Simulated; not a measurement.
## Converging the k-point mesh: InSb (R3m, 2 atoms in the cell)

```
CELL_PARAMETERS angstrom
      0.00000     3.23028     3.23028
      3.23028     0.00000     3.23028
      3.23028     3.23028     0.00000
ATOMIC_POSITIONS crystal
  In 0.00447 0.00447 0.00447
  Sb 0.25000 0.25000 0.25000
```

Method of the run: LDA (PW92), default PAW files made with PBE (plane waves).

Base settings: basis.ecutwfc = 420 eV; kpoints.mp_grid.grid = 7 7 7; hamiltonian.xc = lda; hamiltonian.pseudopotentials = {kind: paw} (the program's default PAW files); scf.occupations.method = fermi_dirac; scf.occupations.width = 0.01 eV.

The second cell is the first with its lattice scaled by 0.98.

Only quantities that move along the ladder and can be compared are tabulated.

The count of work is k-points × plane waves × bands × iterations; it is no time. Core times come from one kind of shared machine, to one figure; runs under 30 s give none.

The starting cell has typed, rounded lattice constants, without a prior relaxation at this level. Its lattice was rescaled by up to half a per cent. One atom was moved a little off its site on purpose. The program's pressure includes its estimate of the finite-basis (Pulay) stress. The run gives no clean gap (levels at the Fermi energy touch, overlap or are partly filled at this smearing), which alone does not show that the compound is a metal.

Steps (kpoints.mp_grid.grid): 2 2 2; 3 3 3; 4 4 4; 5 5 5; 6 6 6; 7 7 7; 8 8 8; 9 9 9; 10 10 10; 11 11 11; 13 13 13; 14 14 14; 16 16 16; 17 17 17; 19 19 19; 21 21 21; 23 23 23; 26 26 26; 29 29 29.

What is the coarsest kpoints.mp_grid.grid that holds the pressure within 1 GPa of the last step, with all finer ones?

4 4 4, at 0.0058 of the last step's count of work; the step before is off by 1.6 GPa.

What is the coarsest kpoints.mp_grid.grid that holds the energy of the compressed cell less the first within 2 meV/atom of the last step, with all finer ones?

6 6 6, at 0.017 of the last step's count of work; the step before is off by 2.6 meV/atom.

What is the coarsest kpoints.mp_grid.grid that holds the free energy within 0.5 meV/atom of the last step, with all finer ones?

11 11 11, at 0.065 of the last step's count of work; the step before is off by 0.80 meV/atom.

| kpoints.mp_grid.grid | free energy less the last step's (meV/atom) | energy of the compressed cell less the first (meV/atom) | pressure (GPa) | largest difference of a force vector from the last step's (eV/Å) | count of work / last | core time / last (rough) |
|---|---|---|---|---|---|---|
| 2 2 2 | 1004.60 | 105.06 | 6.53 | 0.270 | 0.0030 | – |
| 3 3 3 | 248.59 | 38.02 | 1.44 | 0.070 | 0.0027 | – |
| 4 4 4 | 79.23 | 23.29 | 0.33 | 0.028 | 0.0058 | – |
| 5 5 5 | 29.58 | 18.84 | 0.00 | 0.014 | 0.0098 | – |
| 6 6 6 | 12.42 | 17.33 | -0.12 | 0.008 | 0.017 | – |
| 7 7 7 | 5.71 | 16.76 | -0.16 | 0.005 | 0.023 | – |
| 8 8 8 | 2.82 | 16.52 | -0.18 | 0.003 | 0.034 | – |
| 9 9 9 | 1.47 | 16.41 | -0.18 | 0.002 | 0.044 | – |
| 10 10 10 | 0.80 | 16.36 | -0.19 | 0.001 | 0.060 | – |
| 11 11 11 | 0.45 | 16.33 | -0.19 | 0.001 | 0.065 | – |
| 13 13 13 | 0.16 | 16.30 | -0.19 | 0.000 | 0.10 | – |
| 14 14 14 | 0.10 | 16.30 | -0.19 | 0.000 | 0.13 | – |
| 16 16 16 | 0.04 | 16.28 | -0.19 | 0.000 | 0.18 | 0.2 |
| 17 17 17 | 0.02 | 16.28 | -0.19 | 0.000 | 0.22 | 0.2 |
| 19 19 19 | 0.01 | 16.27 | -0.19 | 0.000 | 0.30 | 0.3 |
| 21 21 21 | 0.00 | 16.27 | -0.19 | 0.000 | 0.40 | 0.4 |
| 23 23 23 | 0.00 | 16.27 | -0.19 | 0.000 | 0.51 | 0.5 |
| 26 26 26 | 0.00 | 16.27 | -0.19 | 0.000 | 0.73 | 0.7 |
| 29 29 29 | 0.00 | 16.27 | -0.19 | 0.000 | 1.0 | 1 |

The energy difference between the two cells stays within 1 meV/atom of the last step's from 7 7 7 on, the total only from 10 10 10 on: much of the error is common to both cells and cancels.

Keys are those of the program.
